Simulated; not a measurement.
Consider the formation energy of FeC6 (P6/mmm) from the elements. Reaction: Fe (bcc) + 6 C (graphite) → FeC6 (P6/mmm). The sign is products less reactants. The value is per atom of the solid.

FeC6 (P6/mmm), 7 atoms in the cell; this is a structure built by hand that this text hasn't matched to a measured one; spin state with PBE: net moment 2.0 μB a cell, k-point mesh 10×10×10 on the run's own vectors.
```yaml
crystal:
  lattice:
    - [3.42173, 0.00000, 0.00000]
    - [0.00000, 3.75613, 2.16860]
    - [0.00000, -3.75613, 2.16860]
  atoms:
    - { symbol: C, position: [0.00000, 0.00302, 0.00302] }
    - { symbol: C, position: [0.00000, 0.66917, 0.00302] }
    - { symbol: C, position: [0.00000, 0.33533, 0.66917] }
    - { symbol: C, position: [0.00000, 0.00302, 0.66917] }
    - { symbol: C, position: [0.00000, 0.66917, 0.33533] }
    - { symbol: C, position: [0.00000, 0.33533, 0.33533] }
    - { symbol: Fe, position: [0.50000, 0.66918, 0.66918] }
```

Fe (bcc, Im-3m), 1 atom in the cell; spin state with PBE: net moment 2.1 μB a cell, k-point mesh 30×30×30 on the run's own vectors. Conventional cell: a = 2.8067 Å, b = 2.8067 Å, c = 2.8067 Å, α = 90.00°, β = 90.00°, γ = 90.00°.

C (graphite, P6₃/mmc), 4 atoms in the cell, k-point mesh 18×18×6 on the run's own vectors. Conventional cell: a = 2.465 Å, b = 2.465 Å, c = 6.742 Å, α = 90.00°, β = 90.00°, γ = 120.00°.

Plane-wave PAW calculations with the program, its default PAW set, cutoff 420 eV, 500 eV for r2SCAN. The structures are at rest with PBE+D3(BJ); other levels are single points on them. Neutral cells; Fermi-Dirac smearing of at most 0.10 eV in the solids, energies taken to zero width. The lattices are those relaxed with PBE+D3(BJ), so at other levels the solids can be strained, which adds to the spread. A dispersion term (D3(BJ), or D4 for r2SCAN) was computed beside these levels and is taken off wherever the name lacks it. No zero-point or thermal terms. The structures are the rest points that the relaxations reached, not proven lowest. No search over spin orders was made beyond those shown. The state moves with the level: Fe (bcc) has a net moment of 2.6 μB with r2SCAN and 2.1 μB with PBE. The state moves with the level: Fe (bcc) has a net moment of 2.6 μB with r2SCAN+D4 and 2.1 μB with PBE. Where moments are parallel, another order may lie lower.

Question: What is the computed value (r2SCAN)?

Answer: 0.37 eV/atom, for Fe (bcc) + 6 C (graphite) → FeC6 (P6/mmm).

Question: How does the value move with the functional?

Answer: 
```json
[
 {"Method": "PBE+D3(BJ)", "value (eV/atom)": "0.39", "less r2SCAN": "0.02"},
 {"Method": "r2SCAN+D4", "value (eV/atom)": "0.38", "less r2SCAN": "0.01"}
]
```

The levels shown span 0.02 eV/atom, from r2SCAN (0.37) to PBE+D3(BJ) (0.39).
